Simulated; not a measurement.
K2S (Fm-3m), PBEsol, rigid bands: N_c = 5.68e18 cm⁻³ at 300 K and an electron conductivity mass of 0.363 mₑ.

**Question.** For 1e17 electrons per cm³ at 300 K, place the Fermi level, estimate the Seebeck coefficient of a parabolic band with constant τ, and give mobility and conductivity for τ = 10 fs.

**Answer.** The level lies k_BT ln(N_c/n) = 0.104 eV below the conduction-band minimum. S ≈ −(k_B/e)[ln(N_c/n) + 5/2] = -564 μV/K, against -558 μV/K from the full bands (mean over directions). μ = eτ/m = 48.5 cm²/(V·s) and σ = neμ = 0.776 S/cm. τ is assumed, not computed.

Band transport and this doping are assumed; polarons and phonon drag are left out. Spin-orbit coupling is left out.

Formula and space group known from diffraction (Crystallography Open Database), not checked to be the room-temperature form: K2S (Fm-3m).
